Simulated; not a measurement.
# Alloy series in GaAs

Base system: GaAs in the zinc blende structure (space group F-43m, No. 216; a = 5.667 Å).

The other end (x = 1) is GaP in the zinc blende structure (space group F-43m, No. 216): 20.25 Å³/atom, gap 1.85 eV.

P replaces a fraction x of As; each row is one arrangement (x, atoms in the cell, starting space group or random), fully relaxed.

Level of theory: r2SCAN, PAW, 500 eV (spin-orbit coupling left out).

```tsv
variant	electron mass	band gap	mixing energy	density
base	0.051 mₑ (at Γ)	0.96 eV	–	5.28 g/cm³
x(P) = 0.25, 8 atoms, I-42m	0.070 mₑ (at Γ)	1.29 eV	+3 meV/atom	5.02 g/cm³
x(P) = 0.25, 8 atoms, Amm2	[?]	1.22 eV	+7 meV/atom	5.02 g/cm³
x(P) = 0.25, 8 atoms, P-4m2	0.070 mₑ (at Γ)	1.26 eV	+6 meV/atom	5.02 g/cm³
x(P) = 0.333, 6 atoms, I-4m2	0.077 mₑ (at Γ)	1.37 eV	+7 meV/atom	4.93 g/cm³
x(P) = 0.5, 8 atoms, P-4m2	[?]	1.59 eV	+8 meV/atom	4.75 g/cm³
x(P) = 0.75, 8 atoms, P-4m2	[?]	1.70 eV	+6 meV/atom	4.45 g/cm³
```

Task: Fill in the withheld entries. The conduction-band edge is at Γ up to x = 0.5, where the trend serves as a guide; at x = 0.75 it is at M, in another valley with its own masses.

Result: 
- x(P) = 0.25, 8 atoms, Amm2, electron mass: 0.074 mₑ along a, 0.078 mₑ along b, 0.076 mₑ along c (at Γ)
- x(P) = 0.5, 8 atoms, P-4m2, electron mass: 0.092 mₑ (at Γ)
- x(P) = 0.75, 8 atoms, P-4m2, electron mass: 0.23 mₑ along c, 0.52 mₑ across (at M)

These are small ordered cells, not random alloys; other orderings at the same x differ. Masses are band curvatures over ±0.01 Å⁻¹ around the edge. Stability against distortions was not tested.
